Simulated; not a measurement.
Levels about the gap of amorphous Ti20O43Ga2 (65 atoms in a cell of 796 Å³, 3.72 g/cm³; zone centre alone, so wide bands show as single levels with stretches between that a denser mesh fills), at the geometry that PBE relaxed, where it gives 1.3 GPa on a denser mesh. The participation number counts the atoms over which a state spreads; weights are charges in smoothed Voronoi cells. The levels come from a single point, so bond lengths are those of that geometry. Method of the levels: PBE, scalar-relativistic without spin-orbit coupling. Sampling: the zone centre alone; Fermi-Dirac width 0.02 eV; no spin polarisation. At PBE the levels at the filled edge of the gap each spread over some ten or more atoms, mostly O, much as the levels just below them do.

The cell was made by melting and quenching with the CHGNet potential and then relaxed with DFT. O atoms were pushed apart under 1.9 Å during the dynamics, to hinder bonds among them. The hot cell started wider than the set density and was brought back towards it in steps. It is the lowest in DFT energy of 2 quenches. It is a model cell: composition and starting density were chosen by hand, and all elements were melted together. No dispersion term was used. Its density started from a set value of 3.72 and ended at 3.72 g/cm³. The quench (nominally 360 K/ps over its main leg) was far faster than any real one, so the model tends to hold more defects than a real film. One small periodic cell is one sample of the glass; other quenches scatter about these values. The volume was held where the preparation left it and the shape relaxed, at a PBE pressure of 1.3 GPa. Stress components on the final sampling reach 1.4 GPa.

| E - E(highest filled), eV | filling | participation number | largest on | weight O | weight Ti | weight Ga |
|---|---|---|---|---|---|---|
| -0.51 | filled | 22.6 | O, 3 neighbours | 0.91 | 0.08 | 0.00 |
| -0.45 | filled | 17.5 | O, 3 neighbours | 0.92 | 0.07 | 0.01 |
| -0.34 | filled | 18.1 | O, 3 neighbours | 0.93 | 0.06 | 0.00 |
| -0.27 | filled | 11.3 | O, 3 neighbours | 0.93 | 0.06 | 0.01 |
| -0.10 | filled | 17.7 | O, 3 neighbours | 0.94 | 0.05 | 0.01 |
| -0.08 | filled | 10.4 | O, 2 neighbours | 0.94 | 0.05 | 0.01 |
| 0.00 | filled | 10.8 | O, 3 neighbours | 0.93 | 0.07 | 0.00 |
| 2.42 | empty | 14.6 | Ti, 5 neighbours | 0.20 | 0.79 | 0.01 |
| 2.44 | empty | 4.0 | Ti, 6 neighbours | 0.19 | 0.81 | 0.00 |
| 2.54 | empty | 13.5 | Ti, 6 neighbours | 0.19 | 0.80 | 0.01 |
| 2.57 | empty | 11.0 | Ti, 6 neighbours | 0.19 | 0.81 | 0.00 |
| 2.62 | empty | 11.8 | Ti, 6 neighbours | 0.20 | 0.79 | 0.01 |
| 2.74 | empty | 20.5 | Ti, 5 neighbours | 0.20 | 0.79 | 0.01 |
| 2.77 | empty | 11.8 | Ti, 5 neighbours | 0.18 | 0.81 | 0.01 |

Most localised among these is the empty level at +2.44 eV, on a Ti atom, which has 6 neighbours (O 1.89 Å, O 1.97 Å, O 2.00 Å, O 2.02 Å, O 2.04 Å, O 2.07 Å).
